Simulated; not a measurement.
The parent structure is ZnS in the wurtzite structure (space group P6_3mc, No. 186).

```yaml
crystal:
  lattice:
    - [3.84511, 0.00000, 0.00000]
    - [-1.92255, 3.32996, 0.00000]
    - [0.00000, 0.00000, 6.30566]
  atoms:
    - { symbol: Zn, position: [0.66667, 0.33333, 0.99985] }
    - { symbol: Zn, position: [0.33333, 0.66667, 0.49985] }
    - { symbol: S, position: [0.66667, 0.33333, 0.62535] }
    - { symbol: S, position: [0.33333, 0.66667, 0.12535] }
```

Cartesian axes are those of the cell as printed.

Calculations: PBE (PAW; 420 eV plane waves; without spin-orbit coupling).

It is then changed as follows: uniaxial strain ε_yy = +0.88 %, all other strain components held at zero; the atoms relax in the strained cell.

**Question.** Predict the stress tensor and what it implies for the stiffness.

**Answer.** Stress of the strained cell less that of the base (GPa, compression positive):
```
  -0.44    0.00    0.00
   0.00   -1.00    0.00
   0.00    0.00   -0.33
```

Then −Δσ_ii/ε with ε = 0.0088 gives relaxed-ion elastic constants: C22 ≈ 114 GPa, C12 ≈ 49 GPa and C23 ≈ 38 GPa.

Whether these cells are dynamically stable was not tested.
